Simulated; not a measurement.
## tetragonal ZrO2 (0 0 1) on alpha cristobalite (0 0 1), 1 Zn on Zr sites and one O taken out at each interface, 2 anions of the cut taken off so that formal charges cancel (film strained to the substrate, faces as cut)

A periodic stack without vacuum, tetragonal ZrO2 (0 0 1) on alpha cristobalite (0 0 1), 1 Zn on Zr sites and one O taken out at each interface, 2 anions of the cut taken off so that formal charges cancel (film strained to the substrate, faces as cut): substrate slab Si8O14, film Zn2Zr8O20, surface cells [[0, 1], [-1, 0]] and [[-1, 1], [-1, -1]], film strained by -0.7 and -0.7 %, faces Si/Si and O/O as cut (like faces can put a slab off its formula).

The start was prepared with a machine-learned potential, and the result is one local minimum, with the in-plane cell held and forces under 0.04 eV/Å; the film can end far from its bulk form.

Computed with PBE (plane waves to 420 eV, PAW). Scalar-relativistic, without spin–orbit coupling; the runs are not spin-polarised; PBE gaps are too small against experiment. Its k-point mesh 5×5×1, Fermi–Dirac width 0.05 eV.

The interface area is 25.8 Å² and the period is 27.29 Å. The gaps between the outermost planes at the two interfaces is 0.94 and 0.35 Å. The O–Si contacts across the interfaces within 1.22 times the sum of covalent radii comes out as 5, mean 1.71 Å and the Si–Zr contacts across the interfaces within 1.22 times the sum of covalent radii is 3, mean 3.24 Å. The Si–Zn contacts across the interfaces within 1.22 times the sum of covalent radii comes out as 1, mean 2.81 Å and the O–Zn contacts across the interfaces within 1.22 times the sum of covalent radii comes out as 1, mean 2.14 Å.

```
CELL_PARAMETERS angstrom
      5.08301    -0.00043     0.02094
     -0.00020     5.08068     0.19446
     -0.72919     1.14708    27.35057
ATOMIC_POSITIONS crystal
  Si 0.22916 0.30629 0.13457
  Si 0.83371 0.83761 0.00267
  Si 0.73452 0.28703 0.06733
  Si 0.21470 0.78302 0.20245
  O  0.27280 0.52120 0.17483
  O  0.50323 0.28568 0.10696
  O  0.68537 0.51067 0.01975
  O  0.00013 0.39062 0.09434
  O  0.14028 0.02785 0.16314
  O  0.74494 0.97738 0.05325
  Si 0.22676 0.22076 0.40349
  Si 0.71893 0.78184 0.27021
  Si 0.71874 0.25518 0.33741
  Si 0.22834 0.68966 0.46896
  O  0.34623 0.45921 0.43592
  O  0.47295 0.14338 0.37068
  O  0.63005 0.52315 0.30520
  O  0.97265 0.33225 0.37131
  O  0.97437 0.71264 0.23955
  O  0.11526 0.94977 0.43436
  O  0.47238 0.86847 0.23403
  O  0.79987 0.02293 0.30344
  Zn 0.73674 0.66580 0.54024
  Zr 0.22772 0.15144 0.55146
  Zr 0.72390 0.16033 0.63322
  Zr 0.19239 0.64896 0.64593
  O  0.02730 0.50368 0.50331
  O  0.43164 0.90931 0.60857
  O  0.03801 0.37056 0.60261
  O  0.42366 0.85019 0.50581
  O  0.94146 0.90115 0.57997
  O  0.54313 0.36015 0.56800
  Zr 0.71900 0.59203 0.74442
  Zr 0.19835 0.11108 0.73216
  Zr 0.78328 0.03656 0.83658
  Zr 0.24435 0.49031 0.83654
  O  0.42083 0.80158 0.71057
  O  0.94036 0.38467 0.69639
  O  0.55774 0.72404 0.81694
  O  0.98897 0.30730 0.79164
  O  0.93657 0.88994 0.67924
  O  0.43652 0.33389 0.67309
  O  0.99951 0.82214 0.77592
  O  0.49089 0.27406 0.77448
  Zn 0.83640 0.37121 0.95425
  Zr 0.24192 0.98076 0.93113
  O  0.98503 0.26972 0.89013
  O  0.06406 0.10409 0.98968
  O  0.07989 0.78954 0.87169
  O  0.47430 0.20476 0.87269
  O  0.05555 0.66700 0.97006
  O  0.61111 0.93718 0.95841
```
